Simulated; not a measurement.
Cell and atoms of amorphous Si$_{24}$O$_{49}$K$_{2}$:

```xyz
75
Lattice="10.5596 0.0000 0.0000 0.0000 10.5596 0.0000 0.0000 0.0000 10.5596" Properties=species:S:1:pos:R:3 pbc="T T T"
Si     0.5091     7.7308     8.1397
Si     6.5222     1.3962     3.3664
Si     8.7657     9.3223     7.4904
Si     1.6982     6.7075     1.9514
Si     7.7393     7.6887     4.9389
Si     3.5550     1.5333    10.1070
Si     9.6148     2.9964     5.2647
Si     5.4678     2.9821     8.3965
Si     7.9054     9.3284     2.3001
Si     2.8182     6.9816     9.8621
Si     1.3176     0.7394     4.9173
Si     7.0970     9.7932    10.0373
Si     3.8708     5.5134     7.3814
Si     0.4995     9.7796     2.2269
Si     7.5683     1.5837     6.4596
Si    10.1196     4.5476     1.3431
Si     9.0368     4.9923     4.1654
Si     1.4016     1.9714     1.3349
Si     2.5915     9.1103     6.4950
Si     6.4132     2.0021     0.4643
Si     4.1178     9.4957     9.1114
Si     4.7288     7.5180     5.4279
Si     3.1990     5.3658     4.4092
Si     3.4878     2.3160     3.6814
O      6.2923     2.1050     7.3060
O      4.9483     1.6344     3.6690
O     10.3078     9.2183     7.9785
O      4.0704     2.1964     8.7044
O      8.2127     0.2303     7.0603
O      1.7253     7.8297     6.9861
O      0.3153     3.0915     1.7805
O     10.2951     4.5113     5.2123
O      8.5684     8.3732     6.1622
O      3.1656    10.5173     9.9575
O      3.6917     9.6584     7.5650
O      2.1758     2.3474    10.4812
O      8.7775     2.7032     6.6418
O      7.9351     8.9854     8.8831
O      0.8948     0.4178     1.1735
O      3.5941     3.9292     3.7818
O      8.0307     8.1455     3.4057
O      2.9363     5.1176     6.0562
O      4.0910     7.9576     9.5924
O      3.5389     8.6274     5.2333
O      6.3544     3.1489     9.8004
O      7.4133     0.7906    10.4802
O      5.0588     4.4197     7.7336
O      4.8172     1.6014     0.6013
O      0.0224     1.7295     5.0353
O      9.4359     9.8148     2.1096
O      6.2014     8.1239     5.2344
O      0.7658     5.6571     1.1420
O      7.2975     8.8560     0.8297
O      2.9851     6.6975     0.9136
O      2.6405     1.9169     2.3774
O      1.0866     8.2504     2.0500
O      3.0124     5.7089     8.7851
O      8.4728     3.4278     4.1338
O      1.4197     7.7505     9.5515
O      2.0707     6.1169     3.4629
O      4.6727     6.8717     6.9453
O      2.6389     1.6954     4.9214
O      6.8721     2.3461     2.0202
O      6.8678    10.4496     2.8476
O      9.4016     5.3306     2.6481
O     10.0799     6.5165     8.0791
O      1.5582    10.3260     6.1806
O      8.0739     6.0818     4.9014
O      4.5259     6.3235     4.3348
O      1.0396    10.3013     3.6735
O      9.2270     4.3452     0.0749
O      5.6429     9.9495     9.3527
O      7.1976     1.3947     4.8782
K      7.8751     6.1408     9.4874
K      0.2634     4.1104     8.5242
```

These are PBE, scalar-relativistic without spin-orbit coupling (plane waves to 420 eV, PAW) values and carry that method's errors.

It comes from a melt-quench run on a machine-learned potential (CHGNet), relaxed afterwards by DFT. O atoms were pushed apart under 1.9 Å during the dynamics, to hinder bonds among them. The hot cell started wider than the set density and was brought back towards it in steps. It is the lowest in DFT energy of 2 quenches. It is a model cell: composition and starting density were chosen by hand, and all elements were melted together. No dispersion term was used. Its density started from a set value of 2.21 and ended at 2.17 g/cm³. The simulated quench (nominally 480 K/ps over its main leg) is rapid and tends to freeze in more defects than a deposited or slowly cooled glass has. One small periodic cell is one sample of the glass; other quenches scatter about these values. The volume was free in the relaxation, at fixed shape. Stress components on the final sampling reach 2.8 GPa.

Neighbours within Si-Si 2.60 Å, Si-O 1.90 Å, Si-K 3.45 Å, O-O 1.58 Å, O-K 3.23 Å, K-K 4.47 Å count as bonded. Two cations that share two anions don't count as bonded, nor two that share one unless they lie closer than Si-Si 2.38 Å, Si-K 3.36 Å, K-K 4.34 Å.

### Question
Give the coordination numbers, mean bond lengths and angles.

### Answer

```yaml
Mean coordination of Si by anions: 4.00 (24 with 4)
Mean coordination of O: 2.10 (44 with 2, 5 with 3)
Mean coordination of K by anions: 3.50 (1 with 3, 1 with 4)
Mean Si-O bond: 1.639 Å (spread 0.025 Å, 96 counted)
Mean O-K bond: 2.799 Å (spread 0.252 Å, 7 counted)
Bond angle at Si: mean 109.4°, spread 6.3°
Bond angle at O: mean 132.7°, spread 20.7°
Bond angle at K: mean 101.9°, spread 25.3°
```

### Question
Which atoms depart from the most common coordination of their element?

### Answer
O37 has 3 (Si7 1.64 Å, Si15 1.66 Å, K75 3.12 Å); O38 has 3 (Si12 1.64 Å, Si3 1.66 Å, K74 2.91 Å); O57 has 3 (Si13 1.66 Å, Si10 1.68 Å, K75 3.19 Å); O66 has 3 (Si1 1.57 Å, K75 2.56 Å, K74 2.64 Å); O71 has 3 (Si16 1.56 Å, K74 2.52 Å, K75 2.66 Å). The two K atoms differ, so K has no most common coordination: K74 has 3 and K75 has 4 (O66 2.56 Å, O71 2.66 Å, O37 3.12 Å, O57 3.19 Å; O36 at 3.26 Å just beyond).

### Question
List the pairs of like atoms that count as bonded by the rules above.

### Answer
There are none by these rules.

### Question
What Bader charges do the atoms carry, from a run on the zone centre alone?

### Answer
Means (range): Si +3.27 e (+3.23 to +3.31), O -1.64 e (-1.66 to -1.57), K +0.89 e (+0.89 to +0.89).
| atom | charge (e) |
|---|---|
| Si1 | +3.23 |
| Si2 | +3.28 |
| Si3 | +3.29 |
| Si4 | +3.27 |
| Si5 | +3.29 |
| Si6 | +3.27 |
| Si7 | +3.25 |
| Si8 | +3.28 |
| Si9 | +3.29 |
| Si10 | +3.26 |
| Si11 | +3.29 |
| Si12 | +3.27 |
| Si13 | +3.26 |
| Si14 | +3.29 |
| Si15 | +3.29 |
| Si16 | +3.24 |
| Si17 | +3.25 |
| Si18 | +3.28 |
| Si19 | +3.28 |
| Si20 | +3.26 |
| Si21 | +3.29 |
| Si22 | +3.27 |
| Si23 | +3.27 |
| Si24 | +3.31 |
| O25 | -1.65 |
| O26 | -1.64 |
| O27 | -1.64 |
| O28 | -1.64 |
| O29 | -1.66 |
| O30 | -1.65 |
| O31 | -1.65 |
| O32 | -1.62 |
| O33 | -1.65 |
| O34 | -1.64 |
| O35 | -1.65 |
| O36 | -1.64 |
| O37 | -1.64 |
| O38 | -1.64 |
| O39 | -1.63 |
| O40 | -1.65 |
| O41 | -1.65 |
| O42 | -1.63 |
| O43 | -1.65 |
| O44 | -1.64 |
| O45 | -1.63 |
| O46 | -1.64 |
| O47 | -1.64 |
| O48 | -1.64 |
| O49 | -1.66 |
| O50 | -1.65 |
| O51 | -1.65 |
| O52 | -1.65 |
| O53 | -1.64 |
| O54 | -1.63 |
| O55 | -1.66 |
| O56 | -1.64 |
| O57 | -1.64 |
| O58 | -1.63 |
| O59 | -1.65 |
| O60 | -1.64 |
| O61 | -1.65 |
| O62 | -1.64 |
| O63 | -1.62 |
| O64 | -1.65 |
| O65 | -1.65 |
| O66 | -1.58 |
| O67 | -1.64 |
| O68 | -1.64 |
| O69 | -1.64 |
| O70 | -1.65 |
| O71 | -1.57 |
| O72 | -1.66 |
| O73 | -1.64 |
| K74 | +0.89 |
| K75 | +0.89 |
